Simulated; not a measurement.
Consider SiC in the wurtzite structure (space group P6_3mc, No. 186; a = 3.0755 Å, c = 5.0486 Å).

The values are results of r2SCAN, no spin-orbit coupling, earlier PAW set, not measurements.

One change was made to it. Results:

```tsv
quantity	base	after
band gap	2.65 eV	zero
volume per atom	10.34 Å³	10.30 Å³
```

### Question
Name the change that was made.
A. Si → S
B. Si → Mn
C. C → N

### Answer
B, Si → Mn. For comparison, the volume per atom in the other runs: C → N gives 9.61 Å³; Si → S gives 30.08 Å³.

Other magnetic orders, which the real material may have, were not ruled out. No phonon test of stability was made. As relaxed here, MnC, SiN and CS are hypothetical phases, not in the database extracts checked. MnC was run spin-polarised and is ferromagnetic here; the other runs are not spin-polarised. MnC (to P6_3/mmc) and SiN changed shape or symmetry markedly on relaxing and may have left the parent's structure type. CS fell apart into separate CS molecules (bond length 1.53 Å), hence its large volume, which is not that of a wurtzite crystal.
